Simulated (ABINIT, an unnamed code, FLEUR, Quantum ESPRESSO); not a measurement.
One structure in several programs: LiCo2O3 (Immm, 6 atoms in the cell)

Self-consistent single point.

```
CELL_PARAMETERS angstrom
     -1.46799     2.08411     4.43907
      1.46799    -2.08411     4.43907
      1.46799     2.08411    -4.43907
ATOMIC_POSITIONS crystal
  Li 0.00000 0.00000 0.00000
  Co 0.66499 0.66499 0.00000
  Co 0.33501 0.33501 0.00000
  O  0.50000 0.00000 0.50000
  O  0.17882 0.67882 0.50000
  O  0.82118 0.32118 0.50000
```
Moments meant for the start (each program seeds them in its own way; μB, in the order of the atoms Li Co Co O O O): 0.0 3.0 3.0 0.0 0.0 0.0.

All programs got the same cell, k-point mesh and kind of occupations, and the same starting moments (in the unnamed code's words: kpoints.mp_grid.grid = 6 6 6; magnetization.spin_polarized = true; scf.occupations.method = fermi_dirac; scf.occupations.width = 0.1 eV); potentials, basis and cutoffs are each program's usual ones.

```tsv
code	model	pressure (GPa)	largest force (eV/Å)	size of the net moment (μB/atom)	cutoff
ABINIT	PBEsol, PAW (JTH v2.0 PBE PAW, files made for PBE)	-14.54	0.269	0.76	816 eV
FLEUR	PBEsol, all-electron FLAPW (FLEUR), scalar-relativistic valence	–	0.296	0.76	Kmax 4.7 1/bohr
unnamed code	PBEsol, PAW files made with PBE	-14.58	0.265	0.76	default
Quantum ESPRESSO	PBEsol, GBRV 1.5 ultrasoft (PBESOL) pseudopotentials	-13.11	0.194	0.83	50 Ry
```

Size of the force on each atom (eV/Å):

```tsv
code	Li1	Co2	Co3	O4	O5	O6
ABINIT	0.000	0.181	0.181	0.000	0.269	0.269
FLEUR	0.000	0.157	0.157	0.000	0.296	0.296
unnamed code	0.000	0.173	0.173	0.000	0.265	0.265
Quantum ESPRESSO	0.000	0.194	0.194	0.000	0.154	0.154
```

A dash marks a value that a program does not give, or that is left out as unsure.

The spread over the programs that give each value: pressure within 1.47 GPa; largest force within 0.102 eV/Å; size of the net moment within 0.07 μB/atom.

The starting cell comes from a database of computed structures (which also holds hypothetical and non-ambient phases and stackings), without a prior relaxation at this level. On the unnamed code's run: The magnetic order is the one reached from the typed start; others were not searched systematically. In the base run, with a pressure of about -14 GPa the cell is away from its equilibrium volume at this level. Without a gap this mesh is coarse (it stands for a supercell whose shortest vector is 18 Å).

**Question.** Why do the programs differ, and what cannot be compared?

**Answer.** Differences of this kind can come from the potentials, where these differ, and from what each basis and cutoff leave unconverged. Quantum ESPRESSO stands apart in its moment and in the forces on oxygen, so it may also have reached another magnetic solution; this was not tested. The valence holds different numbers of electrons (ABINIT 55, FLEUR 49, the unnamed code 55, Quantum ESPRESSO 55). The zero of total energies and Fermi levels follows the potentials and each program's conventions, so they are not compared here. FLEUR treats all electrons, but the usual bases taken here (sphere radii, linearisation, local orbitals, empty states) were not tested for convergence, so the values are no reference for the others. The unnamed code's pressure is given at a fixed set of plane waves, as the other plane-wave codes print theirs; with its correction for the finite basis it is -14.04 GPa (the shift of 0.54 GPa shows how far the cutoff is from converged). Site moments depend on each program's spheres or projections; the total moment of the cell does not.

Left out of this page: GPAW (stopped by limits of time or memory); SIESTA (unsound by tests on forces, stress, charge or solver warnings).

Keys are those of the unnamed code.
